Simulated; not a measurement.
**A computed series for AlP: point defects**

Base system: a 16-atom supercell of AlP in the zinc blende structure (space group F-43m, No. 216; a = 5.471 Å) at its relaxed geometry.

One neutral defect a cell, atoms relaxed at fixed cell.

Calculations: DFT with PBEsol, PAW potentials and a 420 eV plane-wave cutoff, scalar-relativistic without spin-orbit coupling.

```json
[
 {"variant": "perfect supercell", "pressure": "0.0 GPa", "largest displacement of a host atom from its site in the perfect cell": "–"},
 {"variant": "Co on a P site (arrangement B)", "pressure": "-0.5 GPa", "largest displacement of a host atom from its site in the perfect cell": "0.02 Å"},
 {"variant": "N on a P site (arrangement B)", "pressure": "-6.2 GPa", "largest displacement of a host atom from its site in the perfect cell": "0.26 Å"},
 {"variant": "Co on a P site (arrangement A)", "pressure": "-0.5 GPa", "largest displacement of a host atom from its site in the perfect cell": "0.02 Å"},
 {"variant": "N on a P site (arrangement A)", "pressure": "-6.2 GPa", "largest displacement of a host atom from its site in the perfect cell": "0.26 Å"}
]
```

Other magnetic orders, which the real material may have, were not ruled out. In so small a cell the defect repeats every few ångströms: this is an ordered compound, not a dilute defect. Starting moments died away, wholly or in part, for Co on a P site and N on a P site; another magnetic solution may exist.
